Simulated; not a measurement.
Start from ZnS in the zinc blende structure (space group F-43m, No. 216).

```xyz
2
Lattice="0.0000 2.7217 2.7217 2.7217 0.0000 2.7217 2.7217 2.7217 0.0000" Properties=species:S:1:pos:R:3 pbc="T T T"
S      4.0826     4.0826     4.0826
Zn     0.0000     0.0000     0.0000
```

Cartesian axes are those of the cell as printed.

All numbers come from PBE/PAW, without spin-orbit coupling, earlier PAW set.

One thing is altered: a pure shear with ε_xy = ε_yx = 0.0099, atoms relaxed at fixed cell.

Task: Predict the stress tensor and what it implies for the stiffness.

Result: Stress of the strained cell less that of the base (GPa, compression positive):
```
   0.01   -0.91    0.00
  -0.91    0.01    0.00
   0.00    0.00    0.00
```

Then −Δσ/γ with γ = 2ε = 0.0198 gives relaxed-ion elastic constants: C66 ≈ 46 GPa.

Stability against distortions was not tested.
